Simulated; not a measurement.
A set of related cells and their Bader charge of metal.

Cell A: AlP (zinc blende, F-43m), 2 atoms in the cell, k-point mesh 10×10×10 on the run's own vectors.
```
AlP
1.0
    0.00000     2.75347     2.75347
    2.75347     0.00000     2.75347
    2.75347     2.75347     0.00000
Al P
1 1
Cartesian
  0.00000   0.00000   0.00000
  4.13021   4.13021   4.13021
```

Cell B: MgS (zinc blende, F-43m), 2 atoms in the cell, k-point mesh 10×10×10 on the run's own vectors.
Space group F-43m (No. 216); a = 5.6972 Å, b = 5.6972 Å, c = 5.6972 Å, α = 90.00°, β = 90.00°, γ = 90.00°

| atom | site | symmetry | x | y | z |
|---|---|---|---|---|---|
| Mg | 4a | -43m | 0.0000 | 0.0000 | 0.0000 |
| S | 4c | -43m | 0.2500 | 0.2500 | 0.2500 |
(The calculation used a cell of 2 atoms; values per cell refer to that cell.)

All numbers come from an electronic-structure code, plane waves with PAW, its PAW set soft_1, cutoff 420 eV. The structures are at rest with PBE. Neutral cells; Fermi-Dirac smearing of at most 0.05 eV in the solids, energies taken to zero width. A dispersion term ran beside these levels; it doesn't touch the electrons. Electrons of density maxima off the nuclei are shared among the atoms. Mean over the atoms, with the range where they differ; positive means electrons lost.

Question: What does PBE give for the Bader charge of metal of each cell (e)?

Answer: 
| system | PBE |
|---|---|
| A | 2.09 |
| B | 1.63 |

With PBE the value of A exceeds that of B by 0.46 e.
